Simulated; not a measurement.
```xyz
192
Lattice="26.797 0.000 0.000 12.840 18.949 -0.967 0.000 0.000 7.736" Properties=species:S:1:pos:R:3 pbc="T T T"
Si     3.389     0.170     1.984
Si     3.386     2.529     2.001
Si     5.618     3.309     1.995
Si     5.598     5.677     1.957
Si     0.044     0.155     0.112
Si    26.842     2.495     0.127
Si     2.264     3.300     0.069
Si    29.038     5.658     0.043
Si     4.465     6.445     0.011
Si    31.204     8.806    -0.076
Si    27.909     6.426     1.976
Si    27.860     8.786     1.909
Si     3.388     0.159     5.854
Si     3.384     2.519     5.868
Si     5.615     3.299     5.858
Si     5.592     5.667     5.821
Si     0.045     0.158     3.981
Si    26.827     2.513     3.996
Si     2.259     3.298     3.939
Si    29.032     5.657     3.913
Si     4.460     6.454     3.880
Si    31.203     8.819     3.791
Si    27.906     6.431     5.849
Si    27.857     8.792     5.773
Si    10.078     0.080     2.145
Si    10.079     2.473     2.088
Si    12.304     3.293     2.141
Si    12.305     5.686     2.084
Si     6.726     0.136     0.056
Si     6.732     2.512     0.065
Si     8.970     3.297     0.133
Si     8.963     5.685     0.070
Si    11.197     6.511     0.114
Si    11.195     8.909     0.038
Si     7.830     6.477     1.981
Si     7.786     8.853     1.879
Si    10.075     0.083     6.015
Si    10.078     2.475     5.956
Si    12.305     3.291     6.008
Si    12.309     5.683     5.949
Si     6.726     0.125     3.919
Si     6.733     2.503     3.930
Si     8.970     3.295     3.999
Si     8.962     5.685     3.937
Si    11.194     6.516     3.986
Si    11.188     8.917     3.911
Si     7.820     6.463     5.850
Si     7.772     8.834     5.750
Si    10.019     9.680     1.905
Si     9.837    12.016     1.443
Si    11.769    12.996     0.436
Si    11.785    15.253     1.102
Si     6.621     9.620    -0.086
Si    33.187    11.972    -0.319
Si     8.559    12.777    -0.425
Si    35.288    15.151    -0.575
Si    10.640    16.104    -0.742
Si    37.425    18.420    -0.753
Si    34.162    15.928     1.353
Si    34.113    18.289     1.286
Si     9.992     9.664     5.783
Si     9.683    11.994     5.402
Si    11.748    12.997     5.709
Si    11.762    15.262     5.094
Si     6.629     9.619     3.781
Si    33.273    11.974     3.528
Si     8.692    12.795     3.390
Si    35.287    15.149     3.287
Si    10.693    15.930     3.114
Si    37.468    18.298     3.109
Si    34.164    15.923     5.224
Si    34.115    18.284     5.148
Si    16.785     0.089     2.271
Si    16.765     2.457     2.234
Si    18.997     3.237     2.227
Si    18.994     5.596     2.244
Si    13.422     0.081     0.291
Si    13.414     2.471     0.229
Si    15.650     3.263     0.298
Si    15.658     5.641     0.310
Si    17.901     6.412     0.321
Si    17.938     8.783     0.387
Si    14.549     6.451     2.244
Si    14.573     8.830     2.314
Si    16.791     0.100     6.144
Si    16.769     2.467     6.106
Si    19.000     3.247     6.097
Si    18.995     5.607     6.110
Si    13.421     0.081     4.159
Si    13.413     2.470     4.095
Si    15.652     3.254     4.163
Si    15.658     5.630     4.173
Si    17.896     6.406     4.183
Si    17.926     8.774     4.248
Si    14.555     6.442     6.104
Si    14.582     8.817     6.171
Si    16.833     9.595     2.336
Si    17.012    11.966     2.591
Si    18.212    12.749     0.670
Si    18.391    15.120     0.925
Si    13.473     9.630     0.372
Si    13.814    11.966     0.752
Si    14.953    12.756    -1.145
Si    15.070    15.143    -0.955
Si    17.298    15.941    -0.986
Si    17.328    18.309    -0.922
Si    14.001    15.997     0.996
Si    14.005    18.343     1.062
Si    16.844     9.582     6.203
Si    17.107    11.940     6.466
Si    18.116    12.775     4.531
Si    18.379    15.133     4.795
Si    13.455     9.651     4.259
Si    13.682    11.998     4.715
Si    14.799    12.793     2.750
Si    15.038    15.159     2.914
Si    17.286    15.932     2.875
Si    17.323    18.303     2.940
Si    13.988    15.988     4.888
Si    14.001    18.335     4.932
Si    23.483     0.163     2.182
Si    23.471     2.507     2.168
Si    25.710     3.259     2.060
Si    25.697     5.603     2.046
Si    20.149     0.109     0.315
Si    20.124     2.468     0.289
Si    22.354     3.253     0.232
Si    22.338     5.608     0.248
Si    24.553     6.417     0.152
Si    24.531     8.785     0.148
Si    21.219     6.371     2.199
Si    21.223     8.717     2.265
Si    23.485     0.158     6.001
Si    23.471     2.504     6.010
Si    25.710     3.262     5.954
Si    25.696     5.608     5.963
Si    20.143     0.108     4.186
Si    20.119     2.466     4.160
Si    22.338     3.271     4.102
Si    22.339     5.611     4.116
Si    24.596     6.295     4.015
Si    24.584     8.611     4.004
Si    21.223     6.380     6.065
Si    21.236     8.727     6.110
Si    23.439     9.462     2.159
Si    23.455    11.719     2.826
Si    25.387    12.699     1.818
Si    25.204    15.035     1.356
Si    20.186     9.556     0.348
Si    20.425    11.922     0.511
Si    21.542    12.717    -1.454
Si    21.769    15.064    -0.998
Si    24.036    15.798    -0.650
Si    24.030    18.199    -0.725
Si    20.650    15.885     0.948
Si    20.675    18.264     1.018
Si    23.461     9.453     5.903
Si    23.476    11.718     5.288
Si    25.540    12.720     5.595
Si    25.232    15.051     5.215
Si    20.154     9.572     4.216
Si    20.271    11.958     4.406
Si    21.410    12.749     2.510
Si    21.750    15.085     2.890
Si    24.029    15.806     3.224
Si    24.027    18.204     3.147
Si    20.642    15.898     4.827
Si    20.669    18.273     4.893
Si    30.069     9.593     1.840
Si    29.918    11.951     1.659
Si    32.103    12.764     1.603
Si    31.953    15.122     1.421
Si    26.734     9.566    -0.026
Si    26.532    11.920    -0.129
Si    28.748    12.740    -0.266
Si    28.595    15.096    -0.520
Si    30.818    15.896    -0.530
Si    30.763    18.261    -0.618
Si    27.437    15.862     1.382
Si    27.394    18.238     1.281
Si    30.069     9.595     5.714
Si    29.908    11.954     5.546
Si    32.113    12.761     5.452
Si    31.952    15.120     5.284
Si    26.733     9.564     3.836
Si    26.665    11.938     3.686
Si    28.834    12.743     3.580
Si    28.603    15.095     3.347
Si    30.817    15.908     3.337
Si    30.758    18.269     3.250
Si    27.452    15.881     5.248
Si    27.403    18.252     5.148
```

Relaxed with PBE.

Task: Which line defects does this cell hold, and where do they run?

Result: Si (diamond structure), 30 degree partial dipole on the glide set: two lines along the third cell vector, Burgers vector (1.12, 0.00, 1.93) Å and its opposite, glide plane {111}, near (x, y) = (24, 14) Å and (12, 11) Å.
